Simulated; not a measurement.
AlAs under load (space group Imm2), the program with r2SCAN with spin-orbit coupling, rigid bands. Condition of this run: uniaxial stress along [110] of -1 GPa (compression positive) (the target of the relaxation). Band gap 1.67 eV, N_c = 7.52e18 cm⁻³ and N_v = 1.31e19 cm⁻³ at 300 K, conductivity masses along x (a = (0.01, 2.85, 2.83) Å; b = (2.85, 0.01, 2.83) Å; c = (2.86, 2.86, 0.00) Å) of 0.280 mₑ (electrons) and 0.585 mₑ (holes). Take k_BT = 0.02585 eV.

Q: Find the intrinsic carrier density and the intrinsic Fermi level.

A: n_i = √(N_c N_v) exp(−E_g/2k_BT) = 9.93e18 × exp(−32.30) = 9.3e4 cm⁻³. The level lies (k_BT/2) ln(N_v/N_c) = 7 meV from mid-gap (positive towards the conduction band). Each 0.1 eV added to the gap lowers n_i by a factor of 6.9.

Q: A film of it is 2 nm thick, with its normal along x (not along the stress). Estimate the confinement energies in an infinite well.

A: ħ²π²/(2m t²) = 0.376 eV·nm²/(m/mₑ × t²) gives 336 meV for electrons and 161 meV for holes, so the gap would widen to about 2.17 eV. Finite barriers and nonparabolic bands lower this, and with several valleys or bands the heaviest mass along the normal sets the lowest level, not this average.

Q: What built-in voltage has an abrupt junction with N_A = 1e17 and N_D = 1e17 cm⁻³, all dopants ionised?

A: V_bi = E_g/e − (k_BT/e) ln(N_c N_v/(N_A N_D)) = 1.67 − 0.02585 × 9.20 = 1.43 V, for the computed gap.

Rigid bands with the computed gap; masses take one relaxation time for all states.
